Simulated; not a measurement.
Start from PbI2 in the CdI2 type structure (space group P-3m1, No. 164; a = 4.560 Å, c = 7.056 Å). Axes: x lies along a and z along c of the hexagonal cell.

Level of theory: r2SCAN+rVV10, PAW, cutoff 500 eV, without spin-orbit coupling, earlier PAW set.

Strains are applied to the cell and any free atomic positions relax.

One change was made to it. Results:

| quantity | base | after |
|---|---|---|
| largest internal atomic displacement | – | 0.039 Å |
| energy relative to the base (free energy F) | 0 meV/atom | +0.5 meV/atom |

Task: What was done to the base?
(A) tensor shear ε_xz = −1.19 %
(B) isotropic strain +4.78 %
(C) strain tensor (xx, yy, zz, yz, xz, xy) = (−0.22, +2.06, −0.76, −0.78, +1.60, −1.66) %

Result: A, tensor shear ε_xz = −1.19 %. For comparison, the energy relative to the base in the other runs: isotropic strain +4.78 % gives +29 meV/atom; strain tensor (xx, yy, zz, yz, xz, xy) = (−0.22, +2.06, −0.76, −0.78, +1.60, −1.66) % gives +4.2 meV/atom.

No phonon test of stability was made.
